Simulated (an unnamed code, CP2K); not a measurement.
A CP2K input for a self-consistent single point of V2GeC (P6_3/mmc, 8 atoms in the cell) (DFT LDA (Pade form), GPW, DZVP-MOLOPT-SR-GTH basis, GTH-PADE potentials (GTH_POTENTIALS)):

```
&GLOBAL
  PROJECT v2gec
  RUN_TYPE ENERGY_FORCE
  PRINT_LEVEL MEDIUM
&END GLOBAL
&FORCE_EVAL
  METHOD Quickstep
  STRESS_TENSOR ANALYTICAL
  &DFT
    BASIS_SET_FILE_NAME BASIS_MOLOPT
    POTENTIAL_FILE_NAME GTH_POTENTIALS
    &QS
      METHOD GPW
      EPS_DEFAULT 1E-10
    &END QS
    &MGRID
      CUTOFF 600
      REL_CUTOFF 40
      NGRIDS 5
    &END MGRID
    &SCF
      SCF_GUESS ATOMIC
      EPS_SCF 1E-6
      MAX_SCF 100
      ADDED_MOS 12
      &DIAGONALIZATION
        ALGORITHM STANDARD
      &END DIAGONALIZATION
      &MIXING
        METHOD BROYDEN_MIXING
        ALPHA 0.3
        NBUFFER 12
      &END MIXING
      &SMEAR ON
        METHOD FERMI_DIRAC
        ELECTRONIC_TEMPERATURE [K] 580.23
      &END SMEAR
    &END SCF
    &KPOINTS
      SCHEME MONKHORST-PACK 9 9 2
      GAMMA_CENTERED T
    &END KPOINTS
    &XC
      &XC_FUNCTIONAL PADE
      &END XC_FUNCTIONAL
    &END XC
    &PRINT
      &MO
        EIGENVALUES T
        OCCUPATION_NUMBERS T
        NDIGITS 8
        FILENAME mo
        &EACH
          QS_SCF 0
        &END EACH
        ADD_LAST NUMERIC
      &END MO
      &MULLIKEN ON
      &END MULLIKEN
    &END PRINT
  &END DFT
  &SUBSYS
    &CELL
      A 3.00529000 0.00000000 0.00000000
      B -1.50264500 2.60265700 0.00000000
      C 0.00000000 0.00000000 12.02357000
      PERIODIC XYZ
    &END CELL
    &COORD
      SCALED
      V        0.66666700     0.33333300     0.58915000
      V        0.33333300     0.66666700     0.41085000
      V        0.33333300     0.66666700     0.08915000
      V        0.66666700     0.33333300     0.91085000
      Ge       0.66666700     0.33333300     0.25000000
      Ge       0.33333300     0.66666700     0.75000000
      C        0.00000000     0.00000000     0.50000000
      C        0.00000000     0.00000000     0.00000000
    &END COORD
    &KIND V
      BASIS_SET DZVP-MOLOPT-SR-GTH-q13
      POTENTIAL GTH-PADE-q13
    &END KIND
    &KIND Ge
      BASIS_SET DZVP-MOLOPT-SR-GTH-q4
      POTENTIAL GTH-PADE-q4
    &END KIND
    &KIND C
      BASIS_SET DZVP-MOLOPT-SR-GTH-q4
      POTENTIAL GTH-PADE-q4
    &END KIND
  &END SUBSYS
  &PRINT
    &FORCES ON
    &END FORCES
    &STRESS_TENSOR ON
    &END STRESS_TENSOR
  &END PRINT
&END FORCE_EVAL
```

### Question
Translate this input to the unnamed code.

### Answer
One input that does it (others would too):

Unnamed-code input:
```yaml
# V2GeC
crystal:
  lattice:
    - [3.005290, 0.000000, 0.000000]
    - [-1.502645, 2.602657, 0.000000]
    - [0.000000, 0.000000, 12.023570]
  atoms:
    - { symbol: V, position: [0.666667, 0.333333, 0.589150] }
    - { symbol: V, position: [0.333333, 0.666667, 0.410850] }
    - { symbol: V, position: [0.333333, 0.666667, 0.089150] }
    - { symbol: V, position: [0.666667, 0.333333, 0.910850] }
    - { symbol: Ge, position: [0.666667, 0.333333, 0.250000] }
    - { symbol: Ge, position: [0.333333, 0.666667, 0.750000] }
    - { symbol: C, position: [0.000000, 0.000000, 0.500000] }
    - { symbol: C, position: [0.000000, 0.000000, 0.000000] }
kpoints:
  mp_grid: { grid: [9, 9, 2] }
hamiltonian:
  xc: lda
  pseudopotentials: { paw: { folder: ./paw }, kind: paw }
scf:
  occupations: { method: fermi_dirac, width: 0.05 }
output:
  forces: true
  eigenvalues: true
  stress: true
```

Basis settings and potentials, where a program has them, do not carry over. This input uses DFT, LDA (PW92), plane waves, PAW files made with PBE. LDA parametrisations can differ slightly between programs.

The starting cell comes from a database of computed structures (which also holds hypothetical and non-ambient phases and stackings), without a prior relaxation at this level.
